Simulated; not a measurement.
Co on the (0001) surface of wurtzite GaN (2x2 Ga adatom at T4; a constructed slab, bottom: 3 H on 4 bottom sites), one in a cell of 36 Å², started at the site 'top Ga'

Host crystal: wurtzite GaN, with a band gap (PBE, scalar-relativistic without spin-orbit coupling).

Level of theory: PBE (plane waves to 420 eV, PAW).

Set-up: 45 atoms, 13.9 Å thick at the start with caps and adatoms under the adsorbate (thin: gaps and levels are the slab's own); mesh 4x4x1; 0.01 eV smearing; dipole correction on; 23 atoms held, the rest relaxed; held to the start's symmetry, so lower structures may exist; spin-polarised, ending with about 1.1 μB a cell, a value that depends on the mesh; orders that need a larger cell were not tried, no spin-orbit, no U, no dispersion correction. The slab shows no gap over 0.04 eV on its mesh. At the end it is bonded to 2 Ga. In PBE this state lies 0.35 eV over the lowest of the starts that converged ('hollow Ga-Ga-Ga over Ga at depth 2.1 Å').

```
Quantity                                                                                                                                                           Value
--------------------------------------------------------------------------------------  --------------------------------------------------------------------------------
adsorption energy against an atom of hcp Co, ferromagnetic                                                                                                       2.18 eV
change of the step from the bottom to the top vacuum level, against the clean slab                                                                              -0.42 eV
energy released by relaxation                                                                                                                                    1.70 eV
height of the binding atom over the mean of the host atoms within 0.3 Å of the top one                                                                           0.361 Å
nearest host atoms of the binding atom                                                                                           Ga at 2.34 Å, Ga at 2.35 Å, N at 3.58 Å
largest move of a host atom                                                                                                                                       0.41 Å
caution                                                                                 the clean host was not checked against rearrangement in a larger or rattled cell
note                                                                                                     in the relaxation the adsorbate left its starting site by 2.0 Å
```

A negative adsorption energy means that the adsorbate is more stable on the surface than in its reference.
